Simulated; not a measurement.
Mg vacancy + N interstitial in rock-salt MgO (start: the Mg site; off centre in the vacancy; 64-site cell, 2×2×2 shifted sampling). The numbers are results of PBE, PAW (plane waves to 420 eV), not measurements. Total energies of the localised charge states, counted from that of charge +1, and their image corrections (point charge with alignment); the host's valence-band maximum lies at 7.775 eV on the cells' energy zero and its gap is 4.46 eV.

```tsv
charge	moment (μB)	E − E(first) (eV)	correction (eV)
+1	not spin-polarised	0.000	0.075
0	1.0	9.292	0.000
−1	2.0	18.659	0.306
```

Q: Derive the transition levels above the valence-band maximum and say which of them are thermodynamic.

A: A level is the Fermi energy at which two charges have equal formation energy: ε(q/q′) = [E(q′) + corr(q′) − E(q) − corr(q)] / (q − q′) − E_VBM.
ε(+1/0) = [(9.292 + 0.000) − (0.000 + 0.075)] / 1 − 7.775 = 1.44 eV
ε(0/−1) = [(18.659 + 0.306) − (9.292 + 0.000)] / 1 − 7.775 = 1.90 eV
Thermodynamic levels at least 0.1 eV inside the gap: (+1/0) at 1.44 eV; (0/−1) at 1.90 eV. They hold to tenths of an eV in this cell. Charges with a result: +1, 0, −1. Others weren't obtained, and one of them could lie lower, also by skipping a charge. The geometries come from one start. Flagged in the runs: a strain field that reaches the edge of the cell.
